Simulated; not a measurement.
Consider a (111) superlattice of 4 double layers of GaAs and 5 of InP (both in the zinc blende type), in-plane lattice that of Ge; the cell holds Ga4As4In5P5.

Values marked by level come from PBE (plane waves to 420 eV, PAW); r2SCAN (plane waves to 500 eV, PAW). Geometries and values that name no level are of the first. Spin–orbit coupling is left out; PBE gaps are too small against experiment. Its k-point mesh 9×9×1, Fermi–Dirac width 0.01 eV.

Question: Predict its period and gap.

Answer: The period comes out as 30.83 Å and the in-plane lattice vector comes out as 4.075 Å. The strain of bulk GaAs held on this lattice, in plane and along the normal is +0.30 %, then -0.15 % and the strain of bulk InP held on this lattice, in plane and along the normal is -3.31 %, then +1.92 %. The PBE gap of the superlattice over the mesh and listed points off it is zero: at this level the filled and empty bands touch or overlap. The r2SCAN gap of the superlattice over the mesh and listed points off it comes out as 0.32 eV.
